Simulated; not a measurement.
An input (PBEsol-D3(BJ) (plane waves to 420 eV, PAW, without spin-orbit coupling)):

Input:
```yaml
crystal:
  lattice:
    - [3.5061344368, 0, 0]
    - [-1.7530672184, 3.0364014913, 0]
    - [0, 0, 4.3167303514]
  atoms:
    - { symbol: Pt, position: [0, 0, 0] }
    - { symbol: S, position: [0.3333333333, 0.6666666667, 0.2713592685] }
    - { symbol: S, position: [0.6666666667, 0.3333333333, 0.7286407315] }
basis: { ecutwfc: 420, ecutrho_ratio: 4, xc_grid: 2, fft_grid_basis: typed }
kpoints: { mp_grid: { grid: [19, 19, 13] } }
hamiltonian:
  xc: pbesol
  dispersion: d3bj
  pseudopotentials: { kind: paw }
scf: { occupations: { method: fermi_dirac, width: 0.1 }, convergence: { dr2_threshold: 0.0000000003 } }
relax: { f_tol: 0.005, max_steps: 50 }
output: { forces: true, stress: true }
checkpoint: { write: state.ck, write_every: 1000 }
```

### Question
Which symmetry and how many k-points will the program report, and about how many plane waves at Γ?

### Answer
Space group P-3m1 (ITA 164) with 12 operations, k-points 460 of 4693, and 921 plane waves at Γ.

### Question
And the final pressure?

### Answer
5.36 GPa (compression positive).

The cells carry an imposed strain or load. Whether these cells are dynamically stable was not tested. The final runs are not spin-polarised. The cell was made from PtS2 in the CdI2 type structure (space group P-3m1, No. 164; layered) by this change: isotropic strain −1.50 % (of each length), counted from the cell relaxed at this same level (a = 3.56 Å, c = 4.38 Å). This level pulls the layers much too close together: in real PtS2 c is near 5.04 Å, so the pressure is not that of real PtS2 under the same strain.
